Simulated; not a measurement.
Cell and atoms of wurtzite BeO, Be on a O site: The frame is taken from a snapshot of dynamics held at 350 K (mean kinetic temperature of the stretch 330 K), run with the CHGNet potential and a short-range wall. The name is that of the starting crystal, which the dynamics can distort; the cell is held at a set size, which can lie a per cent or two off the relaxed lattice, and any defect was built in by hand and is neutral. The stretch lasted under a few ps.

```
CELL_PARAMETERS angstrom
      8.19062     0.00000     0.00000
      0.00000     9.45771     0.00000
      0.00000     0.00000     8.86874
ATOMIC_POSITIONS crystal
  Be 0.15190 0.08256 0.24895
  Be 0.99596 0.16751 0.49931
  O  0.15887 0.08432 0.44033
  O  0.00490 0.17156 0.19467
  Be 0.00402 0.33502 0.25987
  Be 0.14684 0.42483 0.50085
  O  0.99147 0.33498 0.44369
  O  0.17114 0.42897 0.18962
  Be 0.17414 0.07600 0.76286
  Be 0.00494 0.16088 0.00189
  O  0.16478 0.07858 0.94648
  O  0.01767 0.16613 0.69603
  Be 0.00868 0.32729 0.75496
  Be 0.15038 0.42265 0.00387
  O  0.00450 0.32845 0.93679
  O  0.16606 0.41605 0.68931
  Be 0.16523 0.58837 0.23993
  Be 0.99888 0.67223 0.49702
  O  0.16304 0.58237 0.42673
  O  0.99295 0.67302 0.18292
  Be 0.99225 0.83660 0.24563
  Be 0.16936 0.92146 0.50461
  O  0.01067 0.82713 0.43703
  O  0.16591 0.92749 0.18301
  Be 0.16184 0.58304 0.75285
  Be 0.99322 0.66620 0.00144
  O  0.14871 0.58788 0.93560
  O  0.00260 0.66058 0.68263
  Be 0.01088 0.83012 0.75438
  Be 0.16715 0.91648 0.99794
  O  0.00487 0.83510 0.93805
  O  0.17856 0.91423 0.69542
  Be 0.50110 0.07598 0.24604
  Be 0.31796 0.15848 0.50463
  O  0.49583 0.08846 0.43458
  O  0.33717 0.16009 0.17988
  Be 0.34393 0.31789 0.25826
  Be 0.48335 0.42405 0.44727
  O  0.31987 0.32843 0.43502
  O  0.48230 0.41717 0.19804
  Be 0.49995 0.07265 0.75694
  Be 0.32826 0.16385 0.00146
  O  0.49480 0.09158 0.94240
  O  0.33429 0.16204 0.68990
  Be 0.30032 0.31360 0.75535
  Be 0.48899 0.40619 0.99873
  O  0.32906 0.32697 0.93261
  Be 0.51871 0.41385 0.69145
  Be 0.49233 0.58794 0.23679
  Be 0.31901 0.66897 0.50189
  O  0.48594 0.59465 0.43055
  O  0.33112 0.67527 0.18275
  Be 0.33300 0.84232 0.24256
  Be 0.50812 0.91651 0.49161
  O  0.33737 0.83966 0.43718
  O  0.50349 0.91153 0.19325
  Be 0.50755 0.60135 0.74132
  Be 0.32753 0.67580 0.99547
  O  0.47335 0.56742 0.92897
  O  0.33320 0.66563 0.68760
  Be 0.33145 0.82728 0.75791
  Be 0.50269 0.91344 0.00357
  O  0.33568 0.83598 0.94001
  O  0.51051 0.91473 0.71211
  Be 0.82850 0.09412 0.25268
  Be 0.65718 0.17120 0.49792
  O  0.83480 0.09140 0.44740
  O  0.66761 0.17121 0.18966
  Be 0.66923 0.34320 0.23941
  Be 0.82042 0.41942 0.51182
  O  0.67447 0.34726 0.42391
  O  0.84901 0.42400 0.18252
  Be 0.84401 0.08128 0.73968
  Be 0.66434 0.16897 0.99472
  O  0.82562 0.08159 0.92882
  O  0.68267 0.16272 0.68719
  Be 0.70514 0.31141 0.77533
  Be 0.84537 0.42049 0.00247
  O  0.67513 0.32938 0.95348
  O  0.84503 0.40566 0.70996
  Be 0.83554 0.58890 0.24943
  Be 0.67069 0.66729 0.49155
  O  0.82446 0.57794 0.44016
  O  0.67090 0.65809 0.18516
  Be 0.66940 0.83189 0.25504
  Be 0.84382 0.91584 0.49222
  O  0.66109 0.83345 0.43608
  O  0.82543 0.92534 0.19327
  Be 0.84522 0.58834 0.75642
  Be 0.67908 0.67636 0.00181
  O  0.83724 0.58427 0.93503
  O  0.67084 0.66740 0.68701
  Be 0.66797 0.82172 0.74875
  Be 0.84184 0.92554 0.98244
  O  0.66828 0.83142 0.94399
  O  0.84386 0.89678 0.67930
```

The numbers are results of PBE, scalar-relativistic without spin-orbit coupling (plane waves to 420 eV, PAW), not measurements. Sampling: a 2×2×2 Γ-centred mesh; Fermi-Dirac width 0.01 eV; collinear spin, started from moments on atoms next to the defect (it ended at a net 2.0 μB; no other start was tried, so the spin state can be metastable).

Task: What static pressure (without the ions' kinetic part) does the frame have on this sampling and cutoff?

Result: 1.71 GPa

Task: Predict the force on each atom.

Result: 
```csv
atom,Fx,Fy,Fz
Be1,1.82,0.20,0.38
Be2,0.56,0.74,0.77
O3,-0.16,-0.70,-0.28
O4,-1.30,0.01,-0.82
Be5,0.17,0.94,-0.67
Be6,1.50,-0.72,-0.03
O7,0.10,0.02,0.07
O8,-0.98,-1.71,-0.69
Be9,-0.04,0.41,-1.04
Be10,-0.71,0.98,0.01
O11,-0.03,0.14,-0.83
O12,-1.07,-1.07,-0.58
Be13,-0.03,0.51,-0.33
Be14,1.61,-0.27,0.13
O15,-0.17,-0.18,1.20
O16,-1.18,0.33,-0.22
Be17,0.28,0.00,0.58
Be18,0.08,-1.53,0.05
O19,-0.70,0.81,1.29
O20,0.36,0.42,0.64
Be21,0.65,0.26,-0.06
Be22,0.54,-0.59,-0.34
O23,-0.98,1.57,-0.60
O24,-0.52,-1.60,0.52
Be25,0.89,-0.66,-0.40
Be26,0.30,0.46,-0.23
O27,1.12,-0.17,0.41
O28,0.36,0.78,0.37
Be29,-0.51,-0.23,-1.03
Be30,0.23,-0.02,0.61
O31,-0.56,0.04,-0.11
O32,-1.13,0.01,-0.38
Be33,-0.03,1.07,0.08
Be34,1.34,1.40,-0.08
O35,0.28,-0.82,0.54
O36,-0.49,0.32,1.66
Be37,-1.95,0.37,-0.96
Be38,0.39,0.21,1.88
O39,-0.12,-0.42,-0.43
O40,2.31,0.05,-1.04
Be41,0.39,1.80,-0.05
Be42,0.48,0.62,-0.16
O43,0.73,-1.63,-0.14
O44,-0.72,-2.15,0.07
Be45,2.00,0.99,-0.56
Be46,0.13,0.81,-0.94
O47,-1.10,-0.19,1.35
Be48,-0.43,-1.63,-0.51
Be49,-0.17,0.23,0.82
Be50,1.20,-0.12,-0.59
O51,0.87,-0.11,-1.11
O52,-0.41,0.27,-0.43
Be53,-0.35,-0.72,0.93
Be54,-1.28,0.46,0.66
O55,-0.78,0.19,0.34
O56,0.03,0.46,-0.92
Be57,-0.85,-0.50,0.78
Be58,0.17,-1.87,0.09
O59,1.50,1.94,1.03
O60,-1.11,1.37,0.08
Be61,1.09,0.22,-0.79
Be62,0.13,0.70,-0.23
O63,-0.33,-0.02,0.36
O64,-0.82,-0.71,-2.22
Be65,0.15,-0.41,0.12
Be66,0.54,0.65,0.43
O67,-0.61,-1.30,-1.12
O68,-0.12,-0.24,-0.10
Be69,0.42,-0.39,0.16
Be70,0.58,-0.34,0.03
O71,-1.76,-1.40,0.62
O72,-1.01,-0.31,0.75
Be73,-0.14,-0.52,0.02
Be74,-0.10,-0.53,0.99
O75,1.38,0.32,0.54
O76,-0.54,-1.05,-0.12
Be77,-1.40,0.77,-0.46
Be78,-0.72,-0.59,-0.31
O79,0.12,0.48,0.59
O80,0.55,1.38,-2.01
Be81,0.03,-1.21,0.15
Be82,-1.52,-0.49,0.85
O83,1.23,1.51,-0.24
O84,-0.61,1.21,-0.02
Be85,-0.31,0.06,-0.85
Be86,-0.57,0.01,0.79
O87,1.84,-0.03,0.09
O88,1.08,-0.45,-0.14
Be89,-1.28,-1.30,-0.89
Be90,-0.54,-1.59,0.03
O91,-0.70,0.59,0.77
O92,1.21,0.89,-0.25
Be93,0.65,1.25,0.13
Be94,-1.04,-0.98,1.19
O95,0.52,0.35,-0.44
O96,0.04,1.88,0.77
```
(forces in eV/Å)
